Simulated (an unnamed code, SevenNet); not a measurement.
## How well does each level of theory give the formation enthalpy of hexagonal WC?

Reference value: -0.210 ± 0.009 eV/atom (measured, 298 K, copied from a table, unchecked, no zero-point or thermal correction; as tabulated in Wang et al. (2021), doi:10.1038/s41598-021-94550-5).

| level (code) | value (eV/atom) | difference (eV/atom) |
|---|---|---|
| SevenNet-l3i5 | -0.144 | +0.066 |
| LDA (unnamed code) | -0.254 | -0.044 |
| PBE (unnamed code) | -0.145 | +0.065 |
| RPBE (unnamed code) | -0.102 | +0.108 |
| PBE-D3(BJ) (unnamed code) | -0.189 | +0.021 |
| PBE-D4 (unnamed code) | -0.192 | +0.018 |
| PBEsol-D3(BJ) (unnamed code) | -0.259 | -0.049 |
| rVV10 (unnamed code) | -0.068 | +0.142 |
| r²SCAN+rVV10 (unnamed code) | -0.206 | +0.004 |
| HSE06 (unnamed code) | -0.192 | +0.018 |
| PBE0 (unnamed code) | -0.194 | +0.016 |
| r²SCANh (unnamed code) | -0.185 | +0.025 |

Once the reference is moved by up to 0.100 eV/atom (a margin picked here for doubts on the reference and the settings, and for temperature and zero-point motion) and values within 0.010 eV/atom count as equal, the nearest can be r²SCAN+rVV10 (+0.004 eV/atom), PBE0 (+0.016 eV/atom), PBE-D4 (+0.018 eV/atom), HSE06 (+0.018 eV/atom), PBE-D3(BJ) (+0.021 eV/atom), r²SCANh (+0.025 eV/atom), LDA (-0.044 eV/atom), PBEsol-D3(BJ) (-0.049 eV/atom), PBE (+0.065 eV/atom), SevenNet-l3i5 (+0.066 eV/atom) or RPBE (+0.108 eV/atom). Within the reference's own bar: r²SCAN+rVV10.

The measured value isn't corrected to a static lattice, so vibrations enter the comparison.  Density-functional levels without +SOC have no spin–orbit coupling, which shifts binding energies of heavy elements. HSE06, PBE0, r²SCANh: the run has no spin polarisation, which is fitting here, as WC, tungsten and graphite are non-magnetic. Each level is taken at its own relaxed cell. Cutoffs and k meshes differ between the levels. The unnamed code's density-functional and Hartree–Fock values are scalar-relativistic unless marked +SOC, with PAW data made under PBE.

Machine-learned potentials (SevenNet-l3i5) are trained on DFT data: a solid inside that data is no test of them.

Differences are worked out from the printed values.

The unnamed code is a program for electronic structure.
